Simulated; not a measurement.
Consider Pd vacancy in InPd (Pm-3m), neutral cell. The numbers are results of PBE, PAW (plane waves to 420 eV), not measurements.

Settings: 36 host sites, the relaxed PBE lattice, a 2×2×3 k-point mesh shifted by half a step, smearing 0.10 eV, spin-restricted, no image-charge correction. Energies are static. Forms of the defect that were not tried may lie lower.

Barriers: single points on a 3×3×4 k-point mesh shifted by half a step at the bands' geometries.

The step: a nearby Pd atom hops onto the vacant site; the atom moves 3.35 Å along (0.00, -1.01, 0.00) of the unit cell; the moving atom starts with neighbours 8 In at 2.86; Pd at 3.26, 2 Pd at 3.31, 2 Pd at 3.32 Å and ends with 8 In at 2.86; Pd at 3.26, 2 Pd at 3.31, 2 Pd at 3.32 Å.

### Question
Estimate the migration barrier of this step that PBE, PAW returns for this input.

### Answer
1.54 eV, the same both ways. At the saddle the moving atom has neighbours 4 In at 2.59 Å. The saddle point's order was not checked, and it lies on a symmetry element of the cell, where a band can be held.
